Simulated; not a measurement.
# Response to strain in KZnF3

Take KZnF$_{3}$ in the cubic perovskite structure (space group Pm-3m, No. 221; a = 4.127 Å) as the base. Axes: x, y, z lie along the cube axes.

Strains are applied to the cell and any free atomic positions relax; under biaxial strain the out-of-plane vector relaxes too.

Computed with PBE/PAW, no spin-orbit coupling.

```tsv
biaxial strain, plane normal [001], relaxed out of plane (%)	out-of-plane strain (%)
0	0.00
0.6	?
1.2	-0.93
1.8	-1.37
2.4	-1.80
3	-2.20
```

Question: Fit ε⊥ = −νε + γε² (strains in %) to the rows shown and predict the withheld row.

Answer: Least squares on the printed values gives ν = 0.80 (the biaxial Poisson response) and γ = 0.023 (largest residual 0.00 %); this predicts -0.47 %, and the run gives -0.47 %, in agreement.

No phonon test of stability was made. Many cubic perovskites are stable only at high temperature; tilts and polar distortions were not tested.
